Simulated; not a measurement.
## Al on the 1x1 (100) surface of rock-salt TiN (cut with top plane N + Ti), one in a 2x1 cell, started at the site 'bridge N-Ti (span 2.1 Å)'

Host crystal: rock-salt TiN, a metal or without a clear band gap (PBE).

All values below come from PBE (plane waves to 420 eV, PAW).

Slab: 17 atoms, 6.5 Å thick at the start under the adsorbate (thin: gaps and levels are the slab's own); k 5x10x1, smearing 0.1 eV, dipole-corrected; 8 atoms held, the rest relaxed; start symmetry kept, larger cells not searched; no spin, no spin-orbit, no U, no dispersion correction. At the end it is bonded to N + 4 Ti. In PBE it is, or lies within 0.03 eV of, the lowest of the starts that converged.

```json
{
 "adsorption energy against an atom of fcc Al": "0.53 eV",
 "work_function_of_the_top_face": "4.01 eV",
 "change_of_the_work_function": "1.19 eV",
 "change_of_the_step_from_the_bottom_to_the_top_vacuum_level_against_the_clean_slab": "1.12 eV",
 "energy_released_by_relaxation": "0.92 eV",
 "height of the binding atom over the mean of the host atoms within 0.3 Å of the top one": "1.992 Å",
 "nearest_host_atoms_of_the_binding_atom": "N at 1.96 Å, Ti at 2.98 Å, Ti at 2.98 Å",
 "largest_move_of_a_host_atom": "0.10 Å",
 "note": "in the relaxation the adsorbate left its starting site by 1.1 Å",
 "cost": "about 9 core-minutes (a rough figure)"
}
```

A negative adsorption energy means that the adsorbate is more stable on the surface than in its reference.
